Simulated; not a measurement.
PbSe, response to strain

Consider PbSe in the rock salt structure (space group Fm-3m, No. 225).

```xyz
2
Lattice="0.0000 3.0508 3.0508 3.0508 0.0000 3.0508 3.0508 3.0508 0.0000" Properties=species:S:1:pos:R:3 pbc="T T T"
Pb     0.0000     0.0000     0.0000
Se     3.0508     3.0508     3.0508
```

Cartesian axes are those of the cell as printed.

Strains are applied to the cell and any free atomic positions relax.

Level of theory: PBEsol, without spin-orbit coupling.

Notes on the quantities. energy relative to the base: free energy F; pressure: mean of the normal stresses, compression positive.

```json
[
 {"case": "base", "energy relative to the base": "0 meV/atom", "pressure": "0.0 GPa", "band gap": "0.17 eV", "volume per atom": "28.39 Å³"},
 {"case": "uniaxial strain ε_zz = −3.00 %", "energy relative to the base": "+13 meV/atom", "pressure": "1.9 GPa", "band gap": "zero", "volume per atom": "27.54 Å³"},
 {"case": "uniaxial strain ε_zz = −2.50 %", "energy relative to the base": "+8.5 meV/atom", "pressure": "1.54 GPa", "band gap": "0.06 eV", "volume per atom": "27.69 Å³"},
 {"case": "uniaxial strain ε_zz = −2.00 %", "energy relative to the base": "+5.3 meV/atom", "pressure": "1.20 GPa", "band gap": "0.08 eV", "volume per atom": "27.83 Å³"},
 {"case": "uniaxial strain ε_zz = −1.50 %", "energy relative to the base": "+2.9 meV/atom", "pressure": "0.87 GPa", "band gap": "0.11 eV", "volume per atom": "27.97 Å³"},
 {"case": "uniaxial strain ε_zz = +0.50 %", "energy relative to the base": "+0.3 meV/atom", "pressure": "-0.26 GPa", "band gap": "0.18 eV", "volume per atom": "28.54 Å³"},
 {"case": "uniaxial strain ε_zz = +1.50 %", "energy relative to the base": "+2.6 meV/atom", "pressure": "-0.74 GPa", "band gap": "0.21 eV", "volume per atom": "28.82 Å³"},
 {"case": "uniaxial strain ε_zz = +2.00 %", "energy relative to the base": "+4.5 meV/atom", "pressure": "-0.96 GPa", "band gap": "0.22 eV", "volume per atom": "28.96 Å³"},
 {"case": "uniaxial strain ε_zz = +2.50 %", "energy relative to the base": "+6.9 meV/atom", "pressure": "-1.16 GPa", "band gap": "0.23 eV", "volume per atom": "29.10 Å³"},
 {"case": "uniaxial strain ε_zz = +3.00 %", "energy relative to the base": "+9.7 meV/atom", "pressure": "-1.36 GPa", "band gap": "0.24 eV", "volume per atom": "29.25 Å³"}
]
```

Spin-orbit coupling, missing from the scalar runs, can matter with Pb. No phonon test of stability was made. All final runs are without spin polarisation. Gaps under 0.05 eV, about the width of the smearing, are given as zero. The zero or small gap of PbSe can change with the level of theory.
